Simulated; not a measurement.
We look at the energy of the reaction as written. Reaction: 3 cell B → cell A + 2 W (bcc). A negative value means that the right-hand side lies lower.

Cell A: a sheet of composition W4C3 built on WC (P-6m2) (0001), with 5 atoms on that crystal's sites, 7 atoms, hexagonal cell of 5.06 Å (22.2 Å²), symmetry C2/m, 2.2 Å thick under 16 Å of vacuum, in-plane vectors held at the crystal's; planes from bottom to top: W2 | C3 | W2; spin state with PBE: run without spin, k-point mesh 7×7×1.
```
CELL_PARAMETERS angstrom
      5.06090     0.00000     0.00000
      2.53045     4.38287     0.00000
      0.00000     0.00000    18.44043
ATOMIC_POSITIONS crystal
  C  0.33333 0.00000 0.50000
  W  0.35494 0.31735 0.43963
  C  0.66536 0.33594 0.50000
  W  0.99438 0.31735 0.56037
  W  0.67229 0.68265 0.43963
  C  0.00130 0.66406 0.50000
  W  0.31173 0.68265 0.56037
```

Cell B: a sheet of composition W2C built on WC (P-6m2) (0001), with 2 atoms on that crystal's sites, 3 atoms, hexagonal cell of 2.92 Å (7.4 Å²), symmetry P-3m1, 2.5 Å thick under 16 Å of vacuum, in-plane vectors held at the crystal's; planes from bottom to top: W | C | W; spin state with PBE: run without spin, k-point mesh 12×12×1.
```xyz
3
Lattice="2.9219 0.0000 0.0000 1.4610 2.5305 0.0000 0.0000 0.0000 18.4404" Properties=species:S:1:pos:R:3 pbc="T T T"
W      0.0000     0.0000     7.9607
C      1.4610     0.8435     9.2202
W      2.9219     1.6870    10.4798
```

Reference: W (bcc, Im-3m), 1 atom in the cell; spin state with PBE: run without spin, k-point mesh 26×26×26 on the run's own vectors. Conventional cell: a = b = c = 3.184 Å, α = β = γ = 90.00°.

Plane-wave PAW calculations with the program, its default PAW set, cutoff 420 eV, 500 eV for r2SCAN. The structures are at rest with PBE, within the held lattices; other levels are single points on them. Neutral cells; Fermi-Dirac smearing of at most 0.10 eV in the solids, energies taken to zero width. The lattices are those relaxed with PBE or held as stated, so at other levels the solids can be strained, which adds to the spread. A dispersion term (D3(BJ), or D4 for r2SCAN) was computed beside these levels and is taken off wherever the name lacks it. Nuclei at rest; no vibrational terms. No structure search was made; lower ones may exist. The runs are scalar-relativistic, without spin-orbit coupling. Cell A has symmetry C2/m and got no random move, so less symmetric positions, which may lie lower, weren't tried. Cell B has symmetry P-3m1 and got no random move, so less symmetric positions, which may lie lower, weren't tried.

Q: Predict the value from PBE.

A: 2.01 eV, for 3 cell B → cell A + 2 W (bcc).

Q: What do the other levels give, and how wide is the spread?

A: 
```tsv
Method	value (eV)	less PBE
r2SCAN	2.01	0.00
```

The levels span only 0.00 eV, too little to tell them apart.
